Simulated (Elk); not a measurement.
Elk run on NaSrMg₆ (Amm2, 8 atoms in the cell): self-consistent single point.

Computed with Elk with PBEsol, all-electron FP-LAPW, Elk's shipped species files, default APW+lo basis.

The change in words: lattice scaled by 0.98. Reference geometry:
```
CELL_PARAMETERS angstrom
      5.40692     0.00000     0.00000
      0.00000     3.42421     5.98393
      0.00000    -3.42421     5.98393
ATOMIC_POSITIONS crystal
  Na 0.00000 0.83961 0.83961
  Sr 0.50000 0.66615 0.66615
  Mg 0.00000 0.31924 0.83984
  Mg 0.00000 0.83984 0.31924
  Mg 0.00000 0.33245 0.33245
  Mg 0.50000 0.16949 0.66989
  Mg 0.50000 0.66989 0.16949
  Mg 0.50000 0.16335 0.16335
```

Reference input (self-consistent single point, DFT, PBEsol, all-electron FP-LAPW, Elk's shipped species files, default APW+lo basis): xctype = 22; rgkmax = 7; stype = 0; swidth = 0.00183747 Ha; ngridk = 4 3 3. This run's input differs from it in these lines:

```diff
@@ -16,3 +16,3 @@
 scale
-  10.21759798
+  10.01324677
 
@@ -20,4 +20,4 @@
     1.0000000000    0.0000000000    0.0000000000
-    0.0000000000    0.6333013989    1.1067178727
-    0.0000000000   -0.6333013989    1.1067178727
+    0.0000000000    0.6333013889    1.1067177325
+    0.0000000000   -0.6333013889    1.1067177325
```

The program printed (abridged):

```
│ Self-consistent loop started │
│ Loop number : 1 │
 total energy                :     -4544.89123281
│ Loop number : 2 │
 total energy                :     -4544.73500914
RMS change in Kohn-Sham potential (target) :   0.7816149618     (  0.1000000000E-05)
Absolute change in total energy (target)   :   0.1562236755     (  0.1000000000E-03)
│ Loop number : 3 │
 total energy                :     -4545.37110107
RMS change in Kohn-Sham potential (target) :   0.5936697216     (  0.1000000000E-05)
Absolute change in total energy (target)   :   0.5970360118     (  0.1000000000E-03)
│ Loop number : 4 │
   [... lines left out ...]
Absolute change in total energy (target)   :   0.5440793593E-03 (  0.1000000000E-03)
│ Loop number : 13 │
 total energy                :     -4539.54180175
RMS change in Kohn-Sham potential (target) :   0.8024500558E-06 (  0.1000000000E-05)
Absolute change in total energy (target)   :   0.2940435807E-03 (  0.1000000000E-03)
│ Loop number : 14 │
 total energy                :     -4539.54180510
RMS change in Kohn-Sham potential (target) :   0.4149483367E-06 (  0.1000000000E-05)
Absolute change in total energy (target)   :   0.7015506435E-04 (  0.1000000000E-03)
Convergence targets achieved

│ Loop number : 15 │

Energies :
 Fermi                       :     0.118779535086
 total energy                :     -4539.54179397

Density of states at Fermi energy :    116.7622695
 (states/Hartree/unit cell)

Estimated indirect band gap :   0.2305326378E-02
 from k-point      3 to k-point      5
Estimated direct band gap   :   0.4343833770E-02
 at k-point      3

Charges :
 core                        :    42.00000000
 valence                     :    79.00000000
 interstitial                :    12.05191376
 muffin-tins (core leakage)
  species :    1 (Na)
   atom    1                 :    10.10323737     (  0.1332267630E-14)
  species :    2 (Sr)
   atom    1                 :    36.08041152     (  0.2931278512E-04)
  species :    3 (Mg)
   [... lines left out ...]
   atom    4                 :    10.46884814     (   0.000000000    )
   atom    5                 :    10.46884814     (   0.000000000    )
   atom    6                 :    10.46232241     (  0.8881784197E-15)
 total in muffin-tins        :    108.9480862
 total calculated charge     :    120.9688479
 total charge                :    121.0000000
 error                       :   0.3115208749E-01

│ Self-consistent loop stopped │
```

The run converged in 15 iterations. The count includes the last loop, which Elk runs after its targets are met. Against the reference run the total energy goes down by 2.0 meV/atom. On this coarse 4 × 3 × 3 mesh with narrow smearing, a metal's k-point error can be as large as that, so the sign of the change isn't settled.

The starting cell comes from a database of computed structures (which also holds hypothetical and non-ambient phases and stackings), without a prior relaxation at this level. For this run, on top of that: lattice scaled by 0.98. Values depend on the basis (sphere radii, cutoffs, local orbitals), which need not be converged. The log's line on a gap gives a spacing of levels on this mesh, which the program prints for metals too.

Cost on one core of a shared machine: roughly 2 min.
